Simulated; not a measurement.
Start from CdSe in the zinc blende structure (space group F-43m, No. 216; a = 6.082 Å). Axes: x, y, z lie along the cube axes.

The values are results of PBEsol, no SOC, earlier PAW set, not measurements.

One thing is altered: the cell is compressed by 3.18 % along z with no lateral relaxation, atoms relaxed at fixed cell.

Problem. Estimate the effect on the stress.

Solution. The stress (xx, yy, zz, yz, xz, xy; compression positive) comes out as (1.63, 1.63, 2.09, 0.00, 0.00, 0.00) GPa.

Problem. Estimate the effect on the hole mass.

Solution. The hole mass is 0.050 mₑ along z, 0.62 mₑ across (at Γ).

The levels and masses belong to the bands next to the band gap. The cells carry an imposed strain or load. Masses are band curvatures over ±0.01 Å⁻¹ around the edge. No phonon test of stability was made.
